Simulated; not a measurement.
A calculation on MoS₂ (P6₃/mmc, No. 194, 6 atoms in the cell; start mp-1018809; trigonal-prismatic layers stacked with Mo directly above Mo, as in 2H-NbS₂, not the stacking of natural 2H molybdenite) returned lattice constant a 3.176 Å, lattice parameter c 12.516 Å, equilibrium volume per atom 18.23 Å³/atom.

Which level of theory produced these numbers?
A. PBE-D3(BJ)
B. r²SCAN+rVV10
C. PBE-D4
D. PBEsol

B, r²SCAN+rVV10

The others give: PBE-D3(BJ) 3.156 Å, 12.125 Å, 17.43 Å³/atom; PBE-D4 3.159 Å, 12.212 Å, 17.59 Å³/atom; PBEsol 3.143 Å, 13.041 Å, 18.59 Å³/atom.

Unless a cell is named, each level is at its own relaxed cell (PBE-D3(BJ) 17.43, PBE-D4 17.59, PBEsol 18.59, r²SCAN+rVV10 18.23 Å³/atom).

The crystal itself was run without spin with PBE-D3(BJ), PBE-D4, PBEsol, r²SCAN+rVV10; a magnetic state was not tried in these runs.

Caveats: the relaxation could not lower the start's symmetry, so the cell can be a saddle point above a distorted one (PBE-D3(BJ), PBE-D4, PBEsol, r²SCAN+rVV10). The program's density-functional and Hartree–Fock values are scalar-relativistic unless marked +SOC, with PAW data made under PBE.

A start named mp-… is a Materials Project structure, which need not be a measured phase.
